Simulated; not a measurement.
# Worked sum: formation energy of CdF2 (distorted fluorite, R-3m) from the elements

We look at the formation energy of CdF2 (distorted fluorite, R-3m) from the elements. Reaction: Cd (hcp) + F2 (gas) → CdF2 (distorted fluorite). The sign is products less reactants. The value is per atom of the solid.

CdF2 (distorted fluorite, R-3m), 9 atoms in the cell, strained: lattice held at the given values. Conventional cell: a = b = 3.840 Å, c = 9.284 Å, α = β = 90.00°, γ = 120.00°.

Method: PAW, neutral cells at 0 K with nuclei at rest, on structures from PBE. The program runs with its default PAW set. Other levels take these structures. The lattices are those relaxed with PBE or held as stated, so at other levels the solids can be strained. A dispersion term (D3(BJ), or D4 for r2SCAN) was computed beside these levels and is taken off wherever the name lacks it.

Total energies of the cells in eV, at zero smearing width. They compare only within one column; the weights balance every element.

| cell | atoms | weight | r2SCAN |
|---|---|---|---|
| CdF2 (distorted fluorite) | 9 | +1 | -29668.12802 |
| Cd (hcp) | 2 | −3/2 | -16536.34480 |
| F2 (gas) | 2 | −3 | -1613.70518 |

r2SCAN: (-29668.12802) − 3/2 × (-16536.34480) − 3 × (-1613.70518) = -22.495 eV; dividing by 9 atoms gives -2.50 eV/atom.

What follows from the r2SCAN value: A formula unit of CdF2 has 3 atoms, so it forms with -2.4995 × 3 = -7.498 eV, or -723.4 kJ/mol at 96.485 kJ/mol per eV.
